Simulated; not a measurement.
Start from As in the A7 type structure (space group R-3m, No. 166; a = 3.745 Å, c = 9.754 Å (hexagonal axes); layered).

Computed with PBEsol-D3(BJ) (PAW, no spin-orbit coupling).

Base values:

* **Shortest interatomic distance**: 2.517 Å

Now apply this change: a hydrostatic pressure of 10 GPa.

Problem. What does the calculation give for the shortest interatomic distance after the change?

Solution. The shortest interatomic distance drops by 0.0359 Å (2.517 Å → 2.482 Å).

Load acts through the strain it causes; cell and atoms are relaxed under it. Stability against distortions was not tested. Competing high-pressure phases were not computed.
